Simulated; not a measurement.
Take GeSe (space group P6_3mc, No. 186; a = 4.710 Å, c = 5.685 Å; a hypothetical phase, not in the database extracts checked) as the base.

Computed with DFT with PBEsol, PAW potentials and a 420 eV plane-wave cutoff, spin-orbit coupling left out.

Carriers are added at fixed cell with a uniform background, and the atoms are relaxed; the Fermi–Dirac width is that of 300 K.

One change was made to it. Results:

| quantity | base | after |
|---|---|---|
| gap between the host's bands | 0.54 eV | 0.54 eV |
| Fermi level relative to the doped band's edge (positive inside the band; to 0.05 eV) | – | +0.10 eV |

**Question.** Which of these changes matches the shifts?
(A) electrons 7.0×10^21 cm⁻³
(B) electrons 1.0×10^21 cm⁻³
(C) electrons 1.0×10^22 cm⁻³

**Answer.** B, electrons 1.0×10^21 cm⁻³. For comparison, the Fermi level from band edge in the other runs: electrons 7.0×10^21 cm⁻³ gives +0.30 eV; electrons 1.0×10^22 cm⁻³ gives +0.50 eV. In these two runs the atoms relaxed to the centrosymmetric P6_3/mmc structure, so their bands are not those of the P6_3mc base; at 1.0×10^21 cm⁻³ the crystal stayed P6_3mc.

Charged cell with a jellium background: band edges are those of the host's band count, energies are not comparable with the neutral cell, and many-body gap narrowing is missing. No phonon test of stability was made.
